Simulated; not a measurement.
Base system: NaI in the rock salt structure (space group Fm-3m, No. 225; a = 6.528 Å). Axes: x, y, z lie along the cube axes.

The change: tensile biaxial strain of 2.50 % in the plane normal to [111], as in epitaxy on a mismatched substrate; the out-of-plane cell vector and the atoms relax.

All numbers come from PBE/PAW, spin-orbit coupling left out.

Give the band edges at the high-symmetry points of the new zone, measured from its valence-band maximum.


```csv
point,valence edge (eV),conduction edge (eV)
Γ,0.00,3.38
T,-0.47,4.86
H₂,-0.96,5.56
H₀,-0.96,5.56
L,-0.28,4.99
S₀,-0.59,5.08
S₂,-0.59,5.08
F,-0.70,4.33
```

The gap is 3.38 eV, direct at Γ.

Spin-orbit coupling, missing from the scalar runs, can matter with I. Stability against distortions was not tested. Labels are those of the standard path for the cell's own space group.
